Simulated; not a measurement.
Consider a 16-atom cell of (Ru,Ta) started in the hexagonal close-packed structure, site fractions Ru 0.500, Ta 0.500, short-range order 0.00 among the nearest mixed sites of the first mixed sublattice (0 is random, a negative value favours unlike neighbours), space group Cc at the end, its cell sheared by up to 6° against the end member's. Its start, already relaxed from the ideal sites with a learned potential (CHGNet) and so distorted:

```yaml
crystal:
  lattice:
    - [1.15412, -5.14086, -5.07450]
    - [1.15411, 5.14086, -5.07449]
    - [4.17458, 0.00000, 3.58654]
  atoms:
    - { symbol: Ru, position: [0.55187, 0.44312, 0.22459] }
    - { symbol: Ru, position: [0.19005, 0.57468, 0.01503] }
    - { symbol: Ta, position: [0.69335, 0.05495, 0.96185] }
    - { symbol: Ta, position: [0.30396, 0.19160, 0.79923] }
    - { symbol: Ru, position: [0.42175, 0.83993, 0.50944] }
    - { symbol: Ta, position: [0.94537, 0.34193, 0.52215] }
    - { symbol: Ta, position: [0.06342, 0.91763, 0.21061] }
    - { symbol: Ru, position: [0.78445, 0.68193, 0.75710] }
    - { symbol: Ta, position: [0.55495, 0.19335, 0.46185] }
    - { symbol: Ru, position: [0.18193, 0.28445, 0.25710] }
    - { symbol: Ta, position: [0.69160, 0.80397, 0.29923] }
    - { symbol: Ru, position: [0.33994, 0.92175, 0.00944] }
    - { symbol: Ta, position: [0.41763, 0.56342, 0.71062] }
    - { symbol: Ru, position: [0.94312, 0.05187, 0.72459] }
    - { symbol: Ru, position: [0.07468, 0.69005, 0.51503] }
    - { symbol: Ta, position: [0.84193, 0.44536, 0.02214] }
```

The numbers are results of PBE (plane waves to 420 eV, PAW), not measurements. Scalar-relativistic, without spin–orbit coupling; the runs are not spin-polarised. Its k-point mesh 6×6×6, Fermi–Dirac width 0.05 eV.

Problem. Predict the alloy's volume and bond lengths.

Solution. 
| Quantity | Result |
|---|---|
| volume per atom | 16.25 Å³ |
| Ru–Ta bonds (within 1.22 times the sum of covalent radii) | 2.861 Å on average, from 2.557 to 3.840 (56) |
| Ta–Ta bonds (within 1.22 times the sum of covalent radii) | 3.161 Å on average, from 2.905 to 3.674 (30) |
| Ru–Ru bonds (within 1.22 times the sum of covalent radii) | 2.888 Å on average, from 2.728 to 2.993 (22) |
| check of the structure type | not passed: over a tenth of the atoms count other neighbours than the ideal type within 1.2 times their shortest bond (scaled by covalent radii), so no mixing enthalpy is given |
